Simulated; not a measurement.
Base system: BaZrO3 in the cubic perovskite structure (space group Pm-3m, No. 221; a = 4.2272 Å). Axes: x, y, z lie along the cube axes.

The values are results of PBE (plane waves to 420 eV, PAW, scalar-relativistic without spin-orbit coupling), not measurements.

For the base:

| Property | Result |
|---|---|
| Band gap | 3.18 eV |

One thing is altered: compressive biaxial strain of 0.50 % in the plane normal to [111], as in epitaxy on a mismatched substrate; the out-of-plane cell vector and the atoms relax.

**Question.** Predict the new band gap and energy relative to the base.

**Answer.** The band gap decreases by 0.01 eV (3.18 eV → 3.17 eV); the energy goes up by 0.7 meV/atom.

Whether these cells are dynamically stable was not tested.

The program is a code for electronic structure.
